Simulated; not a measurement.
Surface: Si(100) 2x1 dimer surface, one row of 4 dimers, 5 layers, bottom layer H-capped and fixed, every top atom capped by H; cell 7.7 x 15.3 Å; two neighbouring H replaced by OH; about 5 Å thick over the host's atoms, 24 atoms held; the lower dihydride is canted and the layers over it are shifted sideways by a few tenths of an Å, alike in all states. The numbers are results of PBE-D3(BJ) (plane waves to 420 eV, PAW), not measurements. k mesh 2 x 1 x 1. The slab states were run without spin polarisation. No spin-orbit coupling. No Hubbard U. A thicker slab, a larger cell or a denser mesh can move such energies by a tenth of an eV or more. All energies are electronic energies at 0 K, without vibrations. Each state was relaxed from one prepared geometry.

One H2O a cell is brought to the surface left by an earlier step (the surface fragment of WCl6 exchanges a second ligand with a neighbouring O-H group), after HCl has left. Relaxed result near the molecule:

| atom | x (Å) | y (Å) | z (Å) |
|---|---|---|---|
| H(30) | 1.079 | 4.410 | 8.998 |
| H(31) | 4.670 | 4.413 | 8.999 |
| H(60) | 1.070 | 12.207 | 9.004 |
| H(61) | 4.685 | 12.212 | 9.002 |
| O(62) | 4.156 | 8.241 | 9.194 |
| O(64) | 1.599 | 8.251 | 9.196 |
| W(a0) | 2.880 | 8.254 | 10.605 |
| Cl(a2) | 4.577 | 8.322 | 12.162 |
| Cl(a3) | 2.894 | 10.607 | 10.596 |
| Cl(a4) | 2.859 | 5.944 | 10.754 |
| Cl(a6) | 1.172 | 8.345 | 12.161 |
| O(c0) | 2.530 | 11.370 | 13.928 |
| H(c1) | 2.669 | 11.102 | 13.003 |
| H(c2) | 2.069 | 10.610 | 14.317 |

**Question.** What is the adsorption energy against the free H2O and the slab before, and how much of it is dispersion?

**Answer.** -0.13 eV (negative: bound); the D3 term gives -0.07 eV of it. Its closest contacts to the rest of the cell: H(c1)...Cl(a3) 2.47 Å, H(c1)...Cl(a6) 3.25 Å, H(c2)...Cl(a6) 3.25 Å.
